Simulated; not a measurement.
Step by step: energy of the reaction between neutral defects in AlN (wurtzite, P6₃mc)

We look at the energy of the reaction between neutral defects in AlN (wurtzite, P6₃mc). Reaction: cell B + 1/2 N2 (gas) → cell A. The sign is products less reactants.

A: a supercell of 72 sites of AlN (wurtzite, P6₃mc) with Fe off the lattice sites (3 N at 2.01 Å and 6 Al at 2.26–2.33 Å); spin state with PBE: net moment 2.0 μB a cell.

B: a supercell of 72 sites of AlN (wurtzite, P6₃mc) with one empty Al site; Fe on a N site next to it (4 Al at 2.20–2.26 Å); Al off the lattice sites (4 N at 1.87–1.96 Å and 1 Fe at 2.20 Å); the closest two of these centres are 1.0 Å apart, the farthest 2.2 Å, so this is in effect Fe on a N site with one Al neighbour pushed off its own site; an odd number of electrons; spin state with PBE: net moment 1.0 μB a cell.

Method: PAW, neutral cells at 0 K with nuclei at rest, on structures from PBE. The program runs with its default PAW set. Other levels take these structures. The lattices are those relaxed with PBE, so at other levels the solids can be strained, which adds to the spread. Larger cells are relaxed from a start prepared with the learned potential CHGNet, on a coarser mesh till forces fall under 0.03 eV/Å, which some starts already meet. A dispersion term (D3(BJ), or D4 for r2SCAN) was computed beside these levels and is taken off wherever the name lacks it. The d electrons get no Hubbard U. Spin states are those reached from the starting moments, not proven ground states. Cell A has symmetry P3m1 within 0.02 Å and got no random move, so less symmetric positions, which may lie lower, weren't tried. Cell B has symmetry P3m1 within 0.02 Å and got no random move, so less symmetric positions, which may lie lower, weren't tried. The state moves with the level: B is metallic or partly filled with LDA but not with PBE.

Total energies of the cells in eV, at zero smearing width. They compare only within one column; the weights balance every element.

| cell | atoms | weight | PBE | LDA |
|---|---|---|---|---|
| A: AlN:Fe_i | 73 | +1 | -37747.08662 | -36448.08600 |
| B: AlN:Al_i + Fe_N + V_Al | 72 | −1 | -37360.27452 | -36070.81069 |
| N2 (gas) | 2 | −1/2 | -768.02626 | -747.14618 |

PBE: (-37747.08662) − (-37360.27452) − 1/2 × (-768.02626) = -2.799 eV.

LDA: (-36448.08600) − (-36070.81069) − 1/2 × (-747.14618) = -3.702 eV.

What follows from the PBE value: Per mole of the reaction as written, -2.799 eV × 96.485 = -270.1 kJ.
